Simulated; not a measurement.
Consider Ni in the fcc (Cu type) structure (space group Fm-3m, No. 225; ferromagnetic; relaxed with 0.1 eV smearing).

```
Ni
1.0
    0.00000     1.76032     1.76032
    1.76032     0.00000     1.76032
    1.76032     1.76032     0.00000
Ni
1
Direct
  0.00000   0.00000   0.00000
```

Cartesian axes are those of the cell as printed.

The values are results of DFT with PBE, PAW potentials and a 420 eV plane-wave cutoff, no spin-orbit coupling, not measurements.

Before the change:

| Item | Result |
|---|---|
| Volume per atom | 10.91 Å³ |
| Pressure | 0.0 GPa |

Perturbation: tensile biaxial strain of 4.80 % in the plane normal to [001], as in epitaxy on a mismatched substrate; the out-of-plane cell vector and the atoms relax.

Task: Estimate the effect on the volume per atom.

Result: The volume per atom grows by 0.36 Å³ (10.91 Å³ → 11.27 Å³).

Task: How does this affect the pressure?

Result: The pressure (mean of the normal stresses, compression positive) goes from zero to -5.3 GPa.

Other magnetic orders, which the real material may have, were not ruled out. Stability against distortions was not tested.
